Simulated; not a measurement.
Step 1 of the relaxation of Ag interstitial in alpha quartz, charge +1: positions (Å) and forces (eV/Å). All values below come from PBE, PAW (plane waves to 420 eV). Γ-point k-points, no spin polarisation. The relaxation began from host sites, with small random moves. Other starts of this defect can end lower.

```
244
Lattice="15.0634 0.0000 0.0000 -7.5317 13.0453 0.0000 0.0000 0.0000 16.5285" Properties=species:S:1:pos:R:3:forces:R:3 pbc="T T T"
Si    -1.1850     2.0138     1.8315   -2.5285    2.8953    0.7065
Si     2.3847     0.0027     3.6711    0.0069   -0.7667    0.6997
Si     1.3378     2.2353    -0.0372   -3.0761   -0.5038    1.3345
O     -1.0937     3.2724     2.9248    0.7883    0.2043    0.0506
O      0.2181     1.7899     1.1843    3.9668    0.0997   -2.8839
O      1.4334     1.1107     4.3719    0.0661   -0.0058   -0.2344
O      0.8219     3.6625     4.8080   -0.3456    0.2842   -0.5799
O      3.3353     0.6964     2.5357   -0.2890   -0.3071    0.0242
O      2.7798     2.5215     0.6575    0.8080   -1.1924   -0.1556
Si    -1.1876     2.0724     7.3461   -0.6382   -0.2563   -0.0438
Si     2.3914     0.0019     9.1912    0.1002   -0.0215   -0.5445
Si     1.3199     2.2701     5.5060   -0.2684    0.4630    0.3278
O     -1.0770     3.2370     8.4704    0.2756    0.2991    0.2963
O      0.2377     1.8008     6.6333    0.3367   -0.0542   -0.1940
O      1.4349     1.1183     9.8845    0.0451   -0.1363   -0.0370
O      0.8323     3.6495    10.3142   -0.0685    0.2280   -0.0651
O      3.3467     0.6878     8.0483   -0.2744   -0.2141    0.2984
O      2.7520     2.5549     6.2143    0.0644   -0.1469    0.0495
Si    -1.1944     2.0681    12.8480   -0.6665   -0.3237   -0.2436
Si     2.3982     0.0074    14.6919    0.4793   -1.2562   -0.8497
Si     1.3169     2.2758    11.0105    0.0889   -0.0644    0.3811
O     -1.0643     3.2357    13.9924   -0.9018   -1.3047   -0.6817
O      0.2368     1.8088    12.1523    0.3736    0.0222   -0.1167
O      1.4674     1.1585    15.3728   -0.1451   -1.0081   -0.8469
O      0.8006     3.6765    15.7733    0.7940   -2.7560    0.5087
O      3.3463     0.6951    13.5581   -0.4056   -0.4287    0.5652
O      2.7541     2.5443    11.7333   -0.4367    0.0239   -0.2137
Si    -3.7108     6.4227     1.8285    0.2271   -0.1922    0.5522
Si    -0.1376     4.4047     3.6785   -0.8540   -3.5354    1.1755
Si    -1.1687     6.6531    -0.0447   -2.1742   -1.3058    1.3600
O     -3.5887     7.5866     2.9729   -0.0770   -0.2434   -0.2557
O     -2.2635     6.1486     1.1386    1.1090    0.4841   -0.9596
O     -1.0781     5.4652     4.3799   -0.4004    0.5011   -0.0533
O     -1.6901     8.0103     4.8052    0.3584   -0.5568    0.2574
O      0.8577     5.0362     2.5941   -0.0070    2.2857    0.7032
O      0.2277     6.9036     0.7628   -1.3921    0.6573   -2.0052
Si    -3.7070     6.4235     7.3374   -0.2870   -0.0934    0.7307
Si    -0.1127     4.3438     9.1887   -0.2158    0.2350   -0.3816
Si    -1.1987     6.6158     5.5079   -0.1927    1.0748    0.7926
O     -3.5772     7.5931     8.4756   -0.1950   -0.3870   -0.3115
O     -2.2687     6.1514     6.6495    0.4406   -0.0657   -0.4036
O     -1.0700     5.4626     9.8965    0.2532   -0.5230   -0.3301
O     -1.6737     8.0067    10.3112   -0.0056   -0.1720    0.1018
O      0.8361     5.0432     8.0493   -0.3317   -0.4667    0.3772
O      0.2504     6.8905     6.2122   -0.5546   -0.0426   -0.4915
Si    -3.7159     6.4231    12.8553    0.1555   -0.2316   -0.0233
Si    -0.1644     4.3120    14.6838    0.0536    2.9590   -1.8989
Si    -1.1899     6.6184    11.0185   -0.4223    0.5267    0.1894
O     -3.5787     7.5924    13.9817   -0.1001   -0.1457    0.1169
O     -2.2766     6.1516    12.1518    0.2538    0.0132   -0.0805
O     -1.1149     5.4220    15.4131    0.5952    0.2297    0.1704
O     -1.6828     8.0028    15.8147    0.2093    0.4329   -0.1639
O      0.8265     5.0467    13.5659   -0.6216   -0.5346    0.8092
O      0.2438     6.9028    11.7277    0.1529   -0.0758    0.2275
Si    -6.2263    10.7698     1.8391    0.5743   -0.3109   -0.1325
Si    -2.6317     8.6886     3.6734   -0.1795    0.3360   -0.0021
Si    -3.7132    10.9666    -0.0023    0.5813   -0.0720    0.5139
O     -6.0949    11.9256     2.9699    0.1555    0.4583    0.1316
O     -4.7708    10.5004     1.1359   -0.4016    0.0896    0.1671
O     -3.5829     9.7997     4.3806   -0.0577    0.3333    0.1953
O     -4.1974    12.3527     4.8117   -0.3080    0.5100   -0.5517
O     -1.6900     9.3845     2.5387    0.1299    0.0209   -0.0938
O     -2.2604    11.2471     0.7024   -0.3342   -0.0590   -0.1503
Si    -6.2210    10.7750     7.3398    0.3066   -0.3061    0.3077
Si    -2.6351     8.6969     9.1881    0.6445   -0.0322   -0.2739
Si    -3.7105    10.9771     5.5166    0.5319   -0.4649   -0.2104
O     -6.0916    11.9410     8.4717   -0.0022   -0.0106    0.0114
O     -4.7702    10.4956     6.6394   -0.4569    0.0052    0.2974
O     -3.5777     9.8002     9.8883   -0.2871    0.4265    0.2652
O     -4.1949    12.3487    10.3069   -0.0422    0.1944    0.0541
O     -1.6737     9.3872     8.0539   -0.1832   -0.0368    0.1062
O     -2.2615    11.2493     6.2142   -0.3723    0.0373   -0.2460
Si    -6.2206    10.7755    12.8496    0.2911   -0.4568   -0.0935
Si    -2.6312     8.6961    14.6836   -0.4224    0.4558   -0.0714
Si    -3.7129    10.9758    11.0128    0.2365   -0.4316    0.0921
O     -6.0996    11.9359    13.9821    0.3492    0.7718    0.5778
O     -4.7770    10.4912    12.1463   -0.1673    0.1352    0.1180
O     -3.5855     9.8164    15.3978    0.2169   -0.4619   -0.2871
O     -4.1937    12.3511    15.8315   -0.4699    0.6877   -0.3111
O     -1.6891     9.3824    13.5633    0.1956    0.0990   -0.0756
O     -2.2766    11.2439    11.7259    0.1917   -0.0873    0.1890
Si     3.8384     2.0191     1.8128    1.3703    1.6779    2.0273
Si     7.4090     0.0072     3.6721    0.2215   -0.1122    0.2278
Si     6.3370     2.2759    -0.0088    0.6140    0.1109   -0.0893
O      3.9778     3.2856     2.9892   -2.1096   -3.2540   -2.9004
O      5.2724     1.8015     1.1340   -0.1916   -0.0820   -0.0502
O      6.4612     1.1187     4.3837   -0.0124   -0.2604   -0.3620
O      5.8495     3.6588     4.7952    0.0264   -0.1143    0.0827
O      8.3537     0.6904     2.5355   -0.0046    0.0570   -0.0147
O      7.7705     2.5502     0.6985    0.1388   -0.0458    0.2689
Si     3.8260     2.0677     7.3535    0.2759    0.1009   -0.4332
Si     7.4217     0.0040     9.1855    0.0760   -0.2985   -0.2894
Si     6.3437     2.2732     5.5091   -0.4011    0.4727    0.0161
O      3.9550     3.2297     8.4792   -0.0890    0.0515    0.0487
O      5.2684     1.8071     6.6344   -0.3401   -0.0218    0.1887
O      6.4690     1.1084     9.8868   -0.1796    0.1938    0.1267
O      5.8490     3.6573    10.3226   -0.2618    0.2729   -0.3742
O      8.3683     0.6879     8.0499    0.0171    0.1895   -0.0523
O      7.7673     2.5494     6.2107    0.5024    0.0211    0.2533
Si     3.8165     2.0687    12.8566    0.7255    0.4212   -0.3342
Si     7.4213     0.0014    14.6867   -0.1852   -0.1047    0.2783
Si     6.3367     2.2766    11.0102   -0.0003   -0.1282    0.4201
O      3.9516     3.2453    13.9835   -0.2905   -0.2852    0.0805
O      5.2570     1.8035    12.1557    0.1420    0.0494   -0.1769
O      6.4534     1.1159    15.4004    0.0547   -0.2328   -0.2175
O      5.8433     3.6632    15.8265   -0.1732    0.0022    0.2188
O      8.3640     0.6848    13.5661    0.2118    0.3386   -0.2046
O      7.7723     2.5484    11.7329   -0.1050   -0.0738   -0.0207
Si     1.2823     6.4454     1.7918    1.5897    2.7456    4.1453
Si     4.8950     4.3507     3.6728    1.7329    1.1800    1.3231
Si     3.8837     6.6150     0.0039   -0.5674    1.1352   -2.7878
O      1.4525     7.6423     2.9535   -0.8915   -2.3920   -1.8141
O      2.7817     6.1322     1.0816    0.2196    2.7871    1.7210
O      3.9544     5.4637     4.3854   -0.1756   -0.0989   -0.3603
O      3.3325     8.0112     4.8006    0.2035   -0.4024    0.2089
O      5.8515     5.0369     2.5503    0.0702    0.5676   -0.5308
O      5.2660     6.8859     0.7034    0.7541    0.1749    0.2369
Si     1.3070     6.4166     7.3424    0.4861    0.1802    0.1758
Si     4.8996     4.3508     9.1748    0.4538   -0.2458    0.2728
Si     3.8191     6.6173     5.5085    0.1524    0.5699    0.3274
O      1.4365     7.5769     8.4777    0.0622    0.0713    0.0014
O      2.7502     6.1470     6.6331   -0.2020   -0.0251    0.0891
O      3.9527     5.4513     9.8883   -0.2020    0.3633    0.2127
O      3.3310     8.0075    10.3094    0.2182   -0.2019    0.2665
O      5.8509     5.0347     8.0439   -0.0625   -0.0759    0.0837
O      5.2554     6.8945     6.2178    0.1908   -0.0608    0.1081
Si     1.3172     6.4269    12.8614   -0.2022   -0.0848   -0.5193
Si     4.8964     4.3486    14.6973    0.8416   -0.4536   -0.9632
Si     3.8174     6.6289    11.0159    0.2887   -0.2353   -0.1164
O      1.4475     7.5863    13.9908   -0.1553   -0.1407    0.1540
O      2.7464     6.1474    12.1455    0.0167    0.0207    0.0805
O      3.9067     5.4272    15.3721   -0.3107    1.0805    1.2355
O      3.3367     8.0085    15.8314    0.4431   -0.9278    0.5810
O      5.8490     5.0354    13.5691   -0.0379    0.2298    0.1280
O      5.2602     6.8878    11.7292   -0.1410    0.0428    0.0254
Si    -1.1905    10.7629     1.8347   -0.2708    0.3728    0.3388
Si     2.3986     8.7020     3.6779    0.4577    1.1071    0.5373
Si     1.3216    10.9680     0.0005   -0.2855    0.4084   -0.1639
O     -1.0665    11.9415     2.9690   -0.2463   -0.3920   -0.3574
O      0.2412    10.5074     1.1277    0.2056   -0.2231   -0.0575
O      1.4415     9.8165     4.3754    0.0880   -0.3213   -0.2812
O      0.8250    12.3592     4.7973    0.1392   -0.1875    0.1036
O      3.3305     9.3895     2.5389    0.2244   -0.0083   -0.1610
O      2.7539    11.2363     0.6994    0.3943   -0.0590    0.2170
Si    -1.2039    10.7743     7.3475    0.5618   -0.2002    0.0139
Si     2.3953     8.6888     9.1792   -0.4366    0.5551   -0.1722
Si     1.3183    10.9679     5.5033   -0.1200    0.6063    0.3594
O     -1.0631    11.9353     8.4731   -0.0133    0.1608    0.1327
O      0.2491    10.5049     6.6375   -0.2617   -0.0107    0.0907
O      1.4367     9.8141     9.8942    0.3051   -0.5216   -0.3180
O      0.8241    12.3464    10.3148    0.0716   -0.0161    0.1262
O      3.3457     9.3838     8.0473   -0.1501   -0.1205    0.1761
O      2.7620    11.2418     6.2127   -0.0935   -0.0133   -0.0727
Si    -1.1935    10.7609    12.8546   -0.2864    0.4467   -0.0961
Si     2.3988     8.6901    14.6906    0.0222    0.6568   -0.1448
Si     1.3181    10.9681    11.0255   -0.3351    0.2211   -0.2288
O     -1.0678    11.9406    13.9816   -0.1005   -0.2172   -0.0658
O      0.2427    10.5018    12.1587    0.1505   -0.1125   -0.0263
O      1.4463     9.8109    15.3922    0.0316   -0.2701   -0.0308
O      0.8245    12.3571    15.8308    0.0264   -0.1337    0.0129
O      3.3332     9.3865    13.5541    0.0280   -0.1379    0.0934
O      2.7502    11.2511    11.7225    0.3733   -0.0745    0.2550
Si     8.8465     2.0709     1.8453    0.1937    0.1520   -0.3929
Si    12.4381     0.0017     3.6814   -0.5736   -0.3473   -0.2910
Si    11.3597     2.2697    -0.0055   -0.3321    0.4817    0.1749
O      8.9744     3.2392     2.9757   -0.2559   -0.3601   -0.2999
O     10.2922     1.7983     1.1275   -0.4131    0.0480    0.2482
O     11.4818     1.1037     4.3831    0.0084    0.0268   -0.1001
O     10.8692     3.6543     4.7958    0.0403   -0.0130    0.0803
O     13.3765     0.6960     2.5361   -0.3687   -1.2207    0.6955
O     12.7888     2.5513     0.7082    0.7159   -0.3487    0.2353
Si     8.8505     2.0789     7.3418   -0.4666   -0.1538    0.2735
Si    12.4312     0.0035     9.1897    0.0904   -0.1109   -0.1197
Si    11.3508     2.2765     5.5023   -0.0039   -0.0239    0.4925
O      8.9629     3.2379     8.4805    0.0501    0.0110   -0.0593
O     10.2818     1.8025     6.6490    0.4389    0.0652   -0.4316
O     11.4766     1.1188     9.8876    0.1311   -0.3225   -0.1998
O     10.8649     3.6602    10.3071    0.3795   -0.4509    0.4193
O     13.3764     0.6833     8.0506    0.1330    0.2258   -0.0396
O     12.7883     2.5446     6.2201    0.0842   -0.0440   -0.0193
Si     8.8480     2.0781    12.8622   -0.1482   -0.3727   -0.4028
Si    12.4356    -0.0078    14.6875   -0.6888    0.3064    0.0550
Si    11.3577     2.2687    11.0139   -0.4840    0.6063    0.0391
O      8.9721     3.2372    13.9776    0.0277    0.3316    0.3719
O     10.2821     1.8094    12.1453    0.0768   -0.0569    0.0566
O     11.4748     1.1144    15.4023    0.3715   -0.6211   -0.5331
O     10.8658     3.6574    15.8155    0.0675   -0.1185    0.0888
O     13.3809     0.6825    13.5640    0.2892    0.4710   -0.2263
O     12.7929     2.5514    11.7178    0.4143   -0.0552    0.3860
Si     6.3400     6.4283     1.8346    0.3526   -0.7166    0.9010
Si     9.9163     4.3485     3.6760    0.3572    0.1791   -0.0950
Si     8.8372     6.6238    -0.0029    0.4197   -0.0103    0.0651
O      6.4561     7.5779     2.9657    0.0965    0.3516    0.0764
O      7.7697     6.1471     1.1378    0.1942    0.0737   -0.3266
O      8.9689     5.4598     4.3698   -0.1901    0.3213    0.2918
O      8.3564     8.0010     4.7974    0.1164   -0.0415    0.1480
O     10.8697     5.0428     2.5502    0.0222    0.1076   -0.1153
O     10.2907     6.8877     0.7035   -0.6276    0.1110   -0.4473
Si     6.3414     6.4147     7.3477   -0.2879    0.3755    0.0682
Si     9.9322     4.3438     9.1803   -0.6436    0.2761    0.0932
Si     8.8372     6.6237     5.5124    0.3278   -0.2643   -0.1853
O      6.4614     7.5884     8.4855   -0.1113   -0.3754   -0.3485
O      7.7758     6.1422     6.6384   -0.0848    0.0268    0.0458
O      8.9720     5.4671     9.8827    0.1278   -0.0066    0.1157
O      8.3658     8.0126    10.3124   -0.0572    0.0545   -0.0273
O     10.8652     5.0392     8.0587    0.3542    0.3886   -0.4529
O     10.2820     6.8860     6.2158   -0.1707    0.0826   -0.2030
Si     6.3373     6.4276    12.8612    0.0120   -0.4795   -0.4454
Si     9.9207     4.3544    14.6867    0.0351   -0.3797    0.0769
Si     8.8482     6.6312    11.0243   -0.0361   -0.1135   -0.5625
O      6.4668     7.5798    13.9900   -0.0862    0.1455    0.2343
O      7.7718     6.1531    12.1418   -0.2181   -0.0021    0.2971
O      8.9675     5.4629    15.3899   -0.1516    0.1957    0.1510
O      8.3537     8.0103    15.8183    0.3053   -0.3870    0.4714
O     10.8707     5.0304    13.5601    0.1499    0.3278   -0.1487
O     10.2853     6.8988    11.7323   -0.1222    0.0744   -0.0532
Si     3.8325    10.7651     1.8362   -0.5444    0.2223    0.1084
Si     7.4220     8.6937     3.6764   -0.2818    0.1533   -0.2688
Si     6.3271    10.9750     0.0034    0.3215   -0.1121   -0.1919
O      3.9432    11.9281     2.9672    0.3185    0.3250    0.1270
O      5.2671    10.5013     1.1392    0.2171   -0.0704   -0.1560
O      6.4570     9.8051     4.3708    0.0423    0.1512    0.1567
O      5.8465    12.3521     4.7958    0.2416   -0.1074    0.1787
O      8.3638     9.3892     2.5339   -0.2142   -0.3040    0.2396
O      7.7761    11.2423     0.7143   -0.4277    0.1936   -0.3706
Si     3.8244    10.7725     7.3544   -0.1942   -0.0235   -0.0795
Si     7.4141     8.7032     9.1762    0.0773   -0.3002    0.4188
Si     6.3270    10.9730     5.5133    0.2273   -0.2126    0.0502
O      3.9516    11.9325     8.4859   -0.0063    0.0407    0.0753
O      5.2611    10.4991     6.6491    0.2899    0.0595   -0.1997
O      6.4567     9.8014     9.8921   -0.0542    0.1642    0.0395
O      5.8506    12.3507    10.3217   -0.1878    0.3743   -0.2073
O      8.3516     9.3854     8.0491    0.2772    0.4415   -0.3731
O      7.7809    11.2490     6.2134   -0.4570    0.0168   -0.3582
Si     3.8267    10.7649    12.8480   -0.0689    0.1938   -0.1002
Si     7.4169     8.6896    14.6967    0.0829    0.5762   -0.6495
Si     6.3284    10.9728    11.0131    0.5413   -0.2232    0.1821
O      3.9450    11.9348    13.9792    0.0657   -0.0490    0.0438
O      5.2726    10.5001    12.1524   -0.2302   -0.0562    0.1591
O      6.4691     9.8068    15.4002   -0.1522    0.1574    0.1963
O      5.8480    12.3577    15.8149    0.2573   -0.2386    0.3449
O      8.3608     9.3961    13.5576   -0.2142   -0.2675    0.3466
O      7.7800    11.2394    11.7307   -0.5732    0.1504   -0.4676
Ag     1.8269     4.4053     0.9008    0.6500   -2.3729   -0.9388
```

The cell's energy here lies 3.96 eV above the relaxed end, reached after 13 steps.
